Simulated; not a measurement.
**A computed series for ZnCu2SnS4: pressure series**

Start from ZnCu₂SnS₄ (space group I-4, No. 82; a = 5.3737 Å, c = 10.7548 Å).

Cell and atoms are relaxed at each pressure.

Level of theory: DFT with PBEsol, PAW potentials and a 420 eV plane-wave cutoff, spin-orbit coupling left out.

Notes on the quantities. band gap: uncertain: the Fermi level lies in a band; the base alone.

```
change             band gap  shortest interatomic distance
-----------------  --------  -----------------------------
base                0.11 eV                        2.271 Å
pressure 0.9 GPa    0.14 eV                        2.263 Å
pressure 2.1 GPa    0.18 eV                            ___
pressure 4.5 GPa    0.25 eV                        2.232 Å
pressure 9 GPa      0.37 eV                        2.201 Å
pressure 15 GPa     0.51 eV                        2.166 Å
pressure 22.5 GPa   0.65 eV                        2.131 Å
```

Fill in the withheld entries from the trend.


- pressure 2.1 GPa, shortest interatomic distance: 2.252 Å

Load acts through the strain it causes; cell and atoms are relaxed under it. Stability against distortions was not tested. Competing high-pressure phases were not computed. All final runs are without spin polarisation. A zero or small gap of ZnCu2SnS4 can be the functional's error rather than a property of the material.
